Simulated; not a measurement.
A set of cells, compared by their Bader charge of Si.

Cell A: Mo2SiN (P6₃/mmc), 8 atoms in the cell, the relaxed perfect crystal repeated, atoms not moved again; this is a structure built by hand that this text hasn't matched to a measured one; spin state with PBE: run without spin, k-point mesh 12×12×3 on the run's own vectors.

Cell B: a slab of Mo2SiN (P6₃/mmc) cut along (0001), 16 atoms, hexagonal cell of 2.98 Å (7.7 Å²), symmetry P3m1 within 0.02 Å, 24.1 Å thick under 16 Å of vacuum, in-plane vectors held at the crystal's; planes from bottom to top: (Si | Mo | N | Mo) × 4, its two faces unlike (dipole correction applied); all atoms within 0.5 Å of the crystal's sites, in a cell too small to show a reconstruction; the host is a structure built by hand that this text hasn't matched to a measured one; spin state with PBE: run without spin, k-point mesh 12×12×1.
```xyz
16
Lattice="2.9837 0.0000 0.0000 -1.4919 2.5840 0.0000 0.0000 0.0000 39.8554" Properties=species:S:1:pos:R:3 pbc="T T T"
Si     0.0000     1.7226    14.5113
Si     1.4919     0.8613     7.8903
Mo     0.0000     1.7226    31.9519
Mo     1.4919     0.8613    12.5554
Mo     1.4919     0.8613    16.4739
Mo     0.0000     1.7226    10.0107
N      0.0000     0.0000    30.7522
N      0.0000     0.0000    11.2615
Si     0.0000     1.7226    27.4956
Si     1.4919     0.8613    21.0053
Mo     0.0000     1.7226    19.0568
Mo     1.4919     0.8613    25.5490
Mo     1.4919     0.8613    29.4167
Mo     0.0000     1.7226    22.9542
N      0.0000     0.0000    17.7612
N      0.0000     0.0000    24.2511
```

Plane-wave PAW calculations with the program, its PAW set soft_1, cutoff 420 eV, 500 eV for r2SCAN. The structures are at rest with PBE, within the held lattices; other levels are single points on them. HSE06 runs on coarser k-point meshes. Some cells are metallic or hold partly filled levels, where a hybrid on a coarse mesh is less sure. Neutral cells; Fermi-Dirac smearing of at most 0.05 eV in the solids, energies taken to zero width. The lattices are those relaxed with PBE, so at other levels the solids can be strained, which adds to the spread. No structure search was made; lower ones may exist. No Hubbard U is applied. No correction for cell size. A dispersion term ran beside these levels; it doesn't touch the electrons. Electrons of density maxima off the nuclei are shared among the atoms. Mean over the atoms, with the range where they differ; positive means electrons lost.

What does HSE06 give for the Bader charge of Si of each cell (e)?


```json
[
 {"cell": "A", "HSE06": "-0.32"},
 {"cell": "B", "HSE06": "-0.25 (-0.32 to -0.05)"}
]
```

With HSE06 the value of B exceeds that of A by 0.07 e.

And at the other levels?


| cell | PBE | r2SCAN |
|---|---|---|
| A | -0.31 | -0.36 |
| B | -0.25 (-0.31 to -0.08) | -0.29 (-0.36 to -0.10) |

With PBE the value of B exceeds that of A by 0.06 e. With r2SCAN the value of B exceeds that of A by 0.07 e.
